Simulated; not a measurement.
A periodic model of liquid or glassy (it is in mid-quench) Si30N40: The frame is taken from the quench, at a set temperature of 1485 K (mean kinetic temperature of the ramp that ends there 1520 K), run with the CHGNet potential and a short-range wall. N atoms were pushed apart under 1.9 Å during the dynamics, to hinder bonds among them. The volume is set by the preparation, not predicted. It is a model cell: composition and starting density were chosen by hand, and all elements were melted together. The stretch lasted under a few ps.

```xyz
70
Lattice="9.1229 0.0000 0.0000 0.0000 9.1229 0.0000 0.0000 0.0000 9.1229" Properties=species:S:1:pos:R:3 pbc="T T T"
Si     6.2392     7.0249     2.3859
Si     4.4890     6.1093     7.7915
Si     8.4425     0.9222     8.0337
Si     6.2411     8.7996     7.3535
Si     8.6368     9.0127     1.9323
Si     2.4336     4.3608     8.3394
Si     4.5290     2.0557     0.0095
Si     9.0142     5.5637     1.1361
Si     1.6544     3.4033     5.2232
Si     8.7372     3.9775     7.9230
Si     6.3452     3.1584     3.4333
Si     0.7965     0.6829     4.4618
Si     8.9541     6.8450     3.7937
Si     3.7079     5.1987     3.6157
Si     0.1368     3.8641     3.2679
Si     1.3256     8.1585     8.6957
Si     6.9340     5.3143     5.8060
Si     2.2029     6.3656     6.0399
Si     4.4141     8.5386     0.1521
Si     2.3111     1.6711     2.4221
Si     1.8977     1.9558     7.3205
Si     8.5975     6.9193     6.9561
Si     5.0111     7.1806     5.1768
Si     7.6006     2.6169     1.0468
Si     5.6131     4.6001     1.0191
Si     4.7679     0.5345     2.7056
Si     2.5391     7.8035     3.6399
Si     7.9197     2.7211     5.6446
Si     2.8646     6.0402     0.9287
Si     6.8096     0.1212     4.4954
N      8.0910     2.4854     7.3373
N      5.3315     6.3637     3.7225
N      2.6967     4.9287     5.0619
N      7.7236     2.9627     2.6685
N      3.8205     1.4245     1.4734
N      5.2767     7.5310     8.0594
N      5.2341     0.6786     8.2648
N      1.0125     0.7437     8.1191
N      2.7115     7.6946     0.3022
N      2.8172     6.3719     2.7328
N      5.2035     8.2840     1.6885
N      6.9944     5.7729     1.3910
N      0.1146     7.5380     0.7796
N      4.3113     5.4503     0.4019
N      0.1143     5.5753     2.8460
N      5.0553     4.0972     2.7105
N      5.2030     5.6105     6.3060
N      0.6203     0.9170     2.7036
N      8.1354     6.4545     5.3025
N      7.6543     0.9418     0.6099
N      3.3742     2.6522     8.0434
N      3.1207     0.3411     3.4780
N      1.0399     7.1621     7.2489
N      0.9215     7.9706     4.3959
N      7.9901     5.2512     7.1299
N      8.5922     3.7314     0.4410
N      1.5680     5.0386     0.5601
N      6.6128     3.7333     5.0096
N      7.6038     8.0733     3.1066
N      1.7604     3.1997     3.3065
N      5.8548     8.6717     5.7266
N      2.9945     5.7241     7.3453
N      9.1151     3.8493     4.9684
N      6.0516     3.0154     0.4995
N      7.8194     8.4550     7.4875
N      1.3584     3.4850     7.2492
N      5.8114     1.4269     3.7963
N      8.3825     0.9441     5.2315
N      3.1813     7.4915     5.3426
N      1.9279     1.7280     5.5720
```

Level of theory: PBE, scalar-relativistic without spin-orbit coupling (plane waves to 420 eV, PAW). Sampling: the zone centre alone; Fermi-Dirac width 0.1 eV; no spin polarisation.

What static pressure (without the ions' kinetic part) does the frame have on this sampling and cutoff?

2.87 GPa

What forces act on the atoms?


| atom | Fx | Fy | Fz |
|---|---|---|---|
| Si1 | 0.28 | -0.44 | -1.22 |
| Si2 | 3.39 | 0.06 | -0.39 |
| Si3 | -0.96 | -1.07 | 1.65 |
| Si4 | -4.40 | -2.62 | 1.32 |
| Si5 | -1.24 | -1.24 | -4.91 |
| Si6 | 1.04 | -1.57 | -2.90 |
| Si7 | 3.44 | 0.06 | -1.44 |
| Si8 | -1.85 | 1.22 | -0.82 |
| Si9 | 1.35 | 1.71 | -0.97 |
| Si10 | 0.58 | -1.96 | -1.18 |
| Si11 | -5.37 | 0.22 | 2.72 |
| Si12 | 0.30 | -0.47 | 1.89 |
| Si13 | -3.39 | 1.96 | 3.89 |
| Si14 | 2.35 | -0.74 | 0.37 |
| Si15 | -1.07 | -0.50 | -0.03 |
| Si16 | -2.55 | -0.81 | -0.76 |
| Si17 | -2.95 | -1.52 | -0.94 |
| Si18 | 0.24 | -0.30 | 0.69 |
| Si19 | 1.02 | -2.21 | -1.38 |
| Si20 | -0.44 | -0.89 | 2.79 |
| Si21 | 2.66 | -3.03 | -0.62 |
| Si22 | -2.76 | 0.25 | -1.75 |
| Si23 | -2.55 | -1.24 | 3.42 |
| Si24 | -1.68 | -2.65 | -0.49 |
| Si25 | 2.25 | 0.06 | 3.92 |
| Si26 | -2.56 | 0.55 | 0.15 |
| Si27 | 0.91 | 1.26 | 3.11 |
| Si28 | 1.32 | -0.86 | -1.29 |
| Si29 | -1.60 | 4.62 | 3.75 |
| Si30 | 3.63 | 2.86 | -0.32 |
| N31 | -1.20 | -0.95 | -0.73 |
| N32 | 0.25 | 1.42 | 0.73 |
| N33 | -1.46 | -1.81 | -0.80 |
| N34 | 4.99 | 1.05 | 0.20 |
| N35 | -0.54 | 1.09 | -1.53 |
| N36 | -1.04 | -0.40 | 1.88 |
| N37 | -2.50 | 3.07 | 2.70 |
| N38 | 1.12 | -1.61 | 1.52 |
| N39 | 4.40 | 1.87 | 0.44 |
| N40 | 0.45 | -0.40 | -2.59 |
| N41 | 0.50 | 0.56 | 1.27 |
| N42 | -1.30 | -0.06 | -0.47 |
| N43 | -0.12 | 0.99 | 1.03 |
| N44 | 0.72 | -1.25 | -2.43 |
| N45 | 0.31 | -2.83 | -1.33 |
| N46 | -2.08 | 0.37 | 0.04 |
| N47 | 3.59 | 1.79 | -2.20 |
| N48 | 1.57 | 0.25 | -0.52 |
| N49 | -0.13 | 2.02 | -2.79 |
| N50 | 3.40 | -0.65 | 0.77 |
| N51 | -0.53 | 1.84 | 1.84 |
| N52 | -0.12 | -0.67 | -1.37 |
| N53 | 1.43 | -0.01 | -0.77 |
| N54 | 1.72 | 0.97 | -1.65 |
| N55 | 0.57 | -0.28 | 4.68 |
| N56 | 3.36 | 4.40 | -0.16 |
| N57 | 0.14 | -0.02 | -0.60 |
| N58 | 0.84 | -0.59 | 1.73 |
| N59 | -0.62 | 0.46 | 0.25 |
| N60 | 0.92 | -1.55 | -2.38 |
| N61 | -0.93 | -2.03 | -2.85 |
| N62 | -1.75 | -2.99 | 3.82 |
| N63 | 0.50 | -1.71 | 0.87 |
| N64 | -3.86 | 1.09 | -1.56 |
| N65 | 2.35 | 0.79 | 0.57 |
| N66 | -3.96 | 5.94 | 0.83 |
| N67 | 0.29 | -1.72 | -1.80 |
| N68 | -3.16 | 0.75 | -1.87 |
| N69 | 3.63 | 1.37 | -2.88 |
| N70 | -1.12 | -1.28 | -0.18 |
(forces in eV/Å)
